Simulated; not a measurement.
A structure of (MgSe)4/(HgSe)5 zinc blende (111) superlattice on GaSb (MgSe held in this type, which need not be the stable form) off equilibrium:

```yaml
crystal:
  lattice:
    - [4.39486, 0.00000, 0.00000]
    - [-2.19743, 3.80606, 0.00000]
    - [0.00000, 0.00000, 31.40940]
  atoms:
    - { symbol: Mg, position: [0.00000, 0.00000, 0.99764] }
    - { symbol: Se, position: [0.00000, 0.00000, 0.08010] }
    - { symbol: Mg, position: [0.33333, 0.66667, 0.10420] }
    - { symbol: Se, position: [0.33333, 0.66667, 0.18657] }
    - { symbol: Mg, position: [0.66667, 0.33333, 0.21061] }
    - { symbol: Se, position: [0.66667, 0.33333, 0.29296] }
    - { symbol: Mg, position: [0.00000, 0.00000, 0.31629] }
    - { symbol: Se, position: [0.00000, 0.00000, 0.39881] }
    - { symbol: Hg, position: [0.33333, 0.66667, 0.42834] }
    - { symbol: Se, position: [0.33333, 0.66667, 0.51305] }
    - { symbol: Hg, position: [0.66667, 0.33333, 0.54259] }
    - { symbol: Se, position: [0.66667, 0.33333, 0.62806] }
    - { symbol: Hg, position: [0.00000, 0.00000, 0.65793] }
    - { symbol: Se, position: [0.00000, 0.00000, 0.74346] }
    - { symbol: Hg, position: [0.33333, 0.66667, 0.77359] }
    - { symbol: Se, position: [0.33333, 0.66667, 0.85891] }
    - { symbol: Hg, position: [0.66667, 0.33333, 0.89001] }
    - { symbol: Se, position: [0.66667, 0.33333, 0.97541] }
```

Level of theory: PBE (plane waves to 420 eV, PAW). Spin–orbit coupling is left out. Its k-point mesh 9×9×1, Fermi–Dirac width 0.01 eV.

Question: What forces act on the atoms (eV/Å, in the order given), and what is the pressure?

Answer: 
```json
[
 {"atom": "Mg1", "Fx": "0.000", "Fy": "0.000", "Fz": "0.032"},
 {"atom": "Se2", "Fx": "0.000", "Fy": "0.000", "Fz": "0.014"},
 {"atom": "Mg3", "Fx": "0.000", "Fy": "0.000", "Fz": "-0.001"},
 {"atom": "Se4", "Fx": "0.000", "Fy": "0.000", "Fz": "-0.004"},
 {"atom": "Mg5", "Fx": "0.000", "Fy": "0.000", "Fz": "-0.003"},
 {"atom": "Se6", "Fx": "0.000", "Fy": "0.000", "Fz": "-0.015"},
 {"atom": "Mg7", "Fx": "0.000", "Fy": "0.000", "Fz": "0.022"},
 {"atom": "Se8", "Fx": "0.000", "Fy": "0.000", "Fz": "0.047"},
 {"atom": "Hg9", "Fx": "0.000", "Fy": "0.000", "Fz": "-0.172"},
 {"atom": "Se10", "Fx": "0.000", "Fy": "0.000", "Fz": "0.158"},
 {"atom": "Hg11", "Fx": "0.000", "Fy": "0.000", "Fz": "-0.066"},
 {"atom": "Se12", "Fx": "0.000", "Fy": "0.000", "Fz": "0.083"},
 {"atom": "Hg13", "Fx": "0.000", "Fy": "0.000", "Fz": "-0.063"},
 {"atom": "Se14", "Fx": "0.000", "Fy": "0.000", "Fz": "0.084"},
 {"atom": "Hg15", "Fx": "0.000", "Fy": "0.000", "Fz": "-0.104"},
 {"atom": "Se16", "Fx": "0.000", "Fy": "0.000", "Fz": "0.139"},
 {"atom": "Hg17", "Fx": "0.000", "Fy": "0.000", "Fz": "-0.181"},
 {"atom": "Se18", "Fx": "0.000", "Fy": "0.000", "Fz": "0.032"}
]
```

Pressure: -0.30 GPa.
